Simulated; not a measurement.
**AgI: response to strain**

Consider AgI in the zinc blende structure (space group F-43m, No. 216; a = 6.4499 Å). Axes: x, y, z lie along the cube axes.

Strains are applied to the cell and any free atomic positions relax; under biaxial strain the out-of-plane vector relaxes too.

Calculations: PBEsol (PAW, no spin-orbit coupling).

Notes on the quantities. energy relative to the base: free energy F.

```json
[
 {"variant": "base", "band gap": "1.20 eV", "energy relative to the base": "0 meV/atom", "shortest interatomic distance": "5.278 bohr"},
 {"variant": "biaxial strain −1.78 %, plane normal [001], relaxed out of plane", "band gap": "1.17 eV", "energy relative to the base": "+1.3 meV/atom", "shortest interatomic distance": "5.267 bohr"},
 {"variant": "biaxial strain +1.08 %, plane normal [001], relaxed out of plane", "band gap": "1.17 eV", "energy relative to the base": "[?]", "shortest interatomic distance": "[?]"},
 {"variant": "biaxial strain +0.76 %, plane normal [111], relaxed out of plane", "band gap": "1.19 eV", "energy relative to the base": "+0.5 meV/atom", "shortest interatomic distance": "5.289 bohr"},
 {"variant": "isotropic strain −4.80 %", "band gap": "1.20 eV", "energy relative to the base": "+93 meV/atom", "shortest interatomic distance": "5.024 bohr"},
 {"variant": "isotropic strain −1.16 %", "band gap": "1.19 eV", "energy relative to the base": "+4.6 meV/atom", "shortest interatomic distance": "5.217 bohr"},
 {"variant": "isotropic strain +2.37 %", "band gap": "1.21 eV", "energy relative to the base": "+16 meV/atom", "shortest interatomic distance": "5.403 bohr"},
 {"variant": "uniaxial strain ε_xx = −2.46 %", "band gap": "1.17 eV", "energy relative to the base": "+2.5 meV/atom", "shortest interatomic distance": "5.235 bohr"},
 {"variant": "uniaxial strain ε_yy = −4.74 %", "band gap": "1.14 eV", "energy relative to the base": "+9.7 meV/atom", "shortest interatomic distance": "5.196 bohr"},
 {"variant": "tensor shear ε_xz = +2.49 %", "band gap": "1.17 eV", "energy relative to the base": "+2.6 meV/atom", "shortest interatomic distance": "5.274 bohr"}
]
```

Q: Some entries are withheld; estimate them.

A: 
- biaxial strain +1.08 %, plane normal [001], relaxed out of plane, energy relative to the base: +0.4 meV/atom
- biaxial strain +1.08 %, plane normal [001], relaxed out of plane, shortest interatomic distance: 5.285 bohr

Spin-orbit coupling, missing from the scalar runs, can matter with I. Whether these cells are dynamically stable was not tested.
